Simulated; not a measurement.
This concerns the energy of the reaction as written. Reaction: cell B → cell A. A negative value means that the right-hand side lies lower.

Cell A: a periodic cell of C (diamond, Fd-3m) with six twin boundaries parallel to (111), composition C48, 5.5 Å² in cross-section and 49.6 Å long, its in-plane vectors held at the host's; spin state with PBE: run without spin, k-point mesh 10×10×1.
```xyz
48
Lattice="2.5255 0.0000 0.0000 -1.2627 2.1871 0.0000 0.0000 0.0000 49.6478" Properties=species:S:1:pos:R:3 pbc="T T T"
C      0.0000     0.0000     0.0144
C      0.0000     1.4581     0.5299
C      0.0000     1.4581     2.0761
C      1.2627     0.7290     2.5917
C      1.2627     0.7290     4.1378
C      0.0000     0.0000     4.6535
C      0.0000     0.0000     6.1985
C      0.0000     1.4581     6.7172
C      0.0000     1.4581     8.2871
C      0.0000     0.0000     8.8058
C      0.0000     0.0000    10.3507
C      1.2627     0.7290    10.8665
C      1.2627     0.7290    12.4125
C      0.0000     1.4581    12.9283
C      0.0000     1.4581    14.4732
C      0.0000     0.0000    14.9919
C      0.0000     0.0000    16.5618
C      0.0000     1.4581    17.0805
C      0.0000     1.4581    18.6256
C      1.2627     0.7290    19.1413
C      1.2627     0.7290    20.6875
C      0.0000     0.0000    21.2030
C      0.0000     0.0000    22.7494
C      0.0000     1.4581    23.2648
C      0.0000     1.4581    24.8112
C      1.2627     0.7290    25.3267
C      1.2627     0.7290    26.8730
C      0.0000     0.0000    27.3885
C      0.0000     0.0000    28.9347
C      0.0000     1.4581    29.4504
C      0.0000     1.4581    30.9953
C      1.2627     0.7290    31.5141
C      1.2627     0.7290    33.0836
C      0.0000     1.4581    33.6027
C      0.0000     1.4581    35.1459
C      0.0000     0.0000    35.6657
C      0.0000     0.0000    37.2332
C      0.0000     1.4581    37.7560
C      0.0000     1.4581    39.3237
C      0.0000     0.0000    39.8431
C      0.0000     0.0000    41.3876
C      1.2627     0.7290    41.9036
C      1.2627     0.7290    43.4482
C      0.0000     1.4581    43.9670
C      0.0000     1.4581    45.5367
C      1.2627     0.7290    46.0554
C      1.2627     0.7290    47.6004
C      0.0000     0.0000    48.1161
```

Cell B: a cell of composition C48, 3.50 g/cm³, perfect diamond (Fd-3m), unstrained at its relaxed PBE lattice; spin state with PBE: run without spin, k-point mesh 10×10×1.
```yaml
crystal:
  lattice:
    - [2.52549, 0.00000, 0.00000]
    - [-1.26275, 2.18714, 0.00000]
    - [0.00000, 0.00000, 49.48933]
  atoms:
    - { symbol: C, position: [0.00000, 0.00000, 0.00000] }
    - { symbol: C, position: [0.33333, 0.66667, 0.01042] }
    - { symbol: C, position: [0.33333, 0.66667, 0.04167] }
    - { symbol: C, position: [0.66667, 0.33333, 0.05208] }
    - { symbol: C, position: [0.66667, 0.33333, 0.08333] }
    - { symbol: C, position: [0.00000, 0.00000, 0.09375] }
    - { symbol: C, position: [0.00000, 0.00000, 0.12500] }
    - { symbol: C, position: [0.33333, 0.66667, 0.13542] }
    - { symbol: C, position: [0.33333, 0.66667, 0.16667] }
    - { symbol: C, position: [0.66667, 0.33333, 0.17708] }
    - { symbol: C, position: [0.66667, 0.33333, 0.20833] }
    - { symbol: C, position: [0.00000, 0.00000, 0.21875] }
    - { symbol: C, position: [0.00000, 0.00000, 0.25000] }
    - { symbol: C, position: [0.33333, 0.66667, 0.26042] }
    - { symbol: C, position: [0.33333, 0.66667, 0.29167] }
    - { symbol: C, position: [0.66667, 0.33333, 0.30208] }
    - { symbol: C, position: [0.66667, 0.33333, 0.33333] }
    - { symbol: C, position: [0.00000, 0.00000, 0.34375] }
    - { symbol: C, position: [0.00000, 0.00000, 0.37500] }
    - { symbol: C, position: [0.33333, 0.66667, 0.38542] }
    - { symbol: C, position: [0.33333, 0.66667, 0.41667] }
    - { symbol: C, position: [0.66667, 0.33333, 0.42708] }
    - { symbol: C, position: [0.66667, 0.33333, 0.45833] }
    - { symbol: C, position: [0.00000, 0.00000, 0.46875] }
    - { symbol: C, position: [0.00000, 0.00000, 0.50000] }
    - { symbol: C, position: [0.33333, 0.66667, 0.51042] }
    - { symbol: C, position: [0.33333, 0.66667, 0.54167] }
    - { symbol: C, position: [0.66667, 0.33333, 0.55208] }
    - { symbol: C, position: [0.66667, 0.33333, 0.58333] }
    - { symbol: C, position: [0.00000, 0.00000, 0.59375] }
    - { symbol: C, position: [0.00000, 0.00000, 0.62500] }
    - { symbol: C, position: [0.33333, 0.66667, 0.63542] }
    - { symbol: C, position: [0.33333, 0.66667, 0.66667] }
    - { symbol: C, position: [0.66667, 0.33333, 0.67708] }
    - { symbol: C, position: [0.66667, 0.33333, 0.70833] }
    - { symbol: C, position: [0.00000, 0.00000, 0.71875] }
    - { symbol: C, position: [0.00000, 0.00000, 0.75000] }
    - { symbol: C, position: [0.33333, 0.66667, 0.76042] }
    - { symbol: C, position: [0.33333, 0.66667, 0.79167] }
    - { symbol: C, position: [0.66667, 0.33333, 0.80208] }
    - { symbol: C, position: [0.66667, 0.33333, 0.83333] }
    - { symbol: C, position: [0.00000, 0.00000, 0.84375] }
    - { symbol: C, position: [0.00000, 0.00000, 0.87500] }
    - { symbol: C, position: [0.33333, 0.66667, 0.88542] }
    - { symbol: C, position: [0.33333, 0.66667, 0.91667] }
    - { symbol: C, position: [0.66667, 0.33333, 0.92708] }
    - { symbol: C, position: [0.66667, 0.33333, 0.95833] }
    - { symbol: C, position: [0.00000, 0.00000, 0.96875] }
```

Computed with an electronic-structure code (plane waves, PAW), the program's default PAW set, cutoff 420 eV, 500 eV for r2SCAN. The structures are at rest with PBE, within the held lattices; other levels are single points on them. HSE06 runs on coarser k-point meshes, mended by the PBE difference between the two meshes. Neutral cells; Fermi-Dirac smearing of at most 0.05 eV in the solids, energies taken to zero width. The lattices are those relaxed with PBE or held as stated, so at other levels the solids can be strained, which adds to the spread. Larger cells are relaxed from a start prepared with the learned potential CHGNet, on a coarser mesh till forces fall under 0.03 eV/Å, which some starts already meet. A dispersion term (D3(BJ), or D4 for r2SCAN) was computed beside these levels and is taken off wherever the name lacks it. Static lattices, no vibrational contributions. Cells are local rest points, mostly with their start's symmetry. Values are for these cell sizes. Cell A has symmetry P3m1 and got no random move, so less symmetric positions, which may lie lower, weren't tried. Cell B has symmetry Fd-3m and got no random move, so less symmetric positions, which may lie lower, weren't tried.

Task: Give the value at the level HSE06.

Result: 0.31 eV, for cell B → cell A.

Task: List the value at the remaining levels and say how far they part.

Result: 
```json
[
 {"Functional": "PBE", "value (eV)": "0.23", "less HSE06": "-0.08"},
 {"Functional": "r2SCAN", "value (eV)": "0.29", "less HSE06": "-0.02"}
]
```

The levels span 0.08 eV, from PBE (0.23) to HSE06 (0.31).

The program is a first-principles code.
